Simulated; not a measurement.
zinc blende AlAs, (110) cell, strained to GaAs (held in plane at the lattice of GaAs) (the substrate's cell is 0.1 % off cubic on its mesh, so the two in-plane strains differ): strain +0.33 and +0.23 % in plane, -0.15 % along the normal after relaxing.

```
CELL_PARAMETERS angstrom
      4.06417     0.00000     0.00000
      0.00000     5.74176     0.00000
      0.00000     0.00000     4.04468
ATOMIC_POSITIONS crystal
  Al 0.00000 0.00033 0.00000
  As 0.50000 0.24967 0.00000
  Al 0.50000 0.50033 0.50000
  As 0.00000 0.74967 0.50000
```

Methods: PBE (plane waves to 420 eV, PAW); PBE with spin-orbit coupling (plane waves to 420 eV, PAW); HSE06 (plane waves to 420 eV, PAW); HSE06 with spin-orbit coupling (plane waves to 420 eV, PAW). Geometries and values that name no level are of the first. Values not marked SOC have no spin–orbit coupling; PBE gaps are too small against experiment. Its k-point mesh 8×6×8, Fermi–Dirac width 0.01 eV. HSE06 ran on meshes of its own (5×4×5, 4×3×4); its edges and gaps are taken over the mesh and over extra points off it, mostly where PBE has its edges.

All levels ran on one geometry.

```csv
level,mesh,gap (eV),valence edge over the mean potential (eV),conduction edge (eV)
PBE,8×6×8,1.49,1.05,2.53
HSE06,5×4×5,___,___,___
PBE+SOC,8×6×8,1.40,1.13,2.53
HSE06+SOC,4×3×4,___,___,___
```

Complete the blanks.


- HSE06, gap (eV): 2.12
- HSE06, valence edge over the mean potential (eV): 0.60
- HSE06, conduction edge (eV): 2.72
- HSE06+SOC, gap (eV): 2.02
- HSE06+SOC, valence edge over the mean potential (eV): 0.70
- HSE06+SOC, conduction edge (eV): 2.73
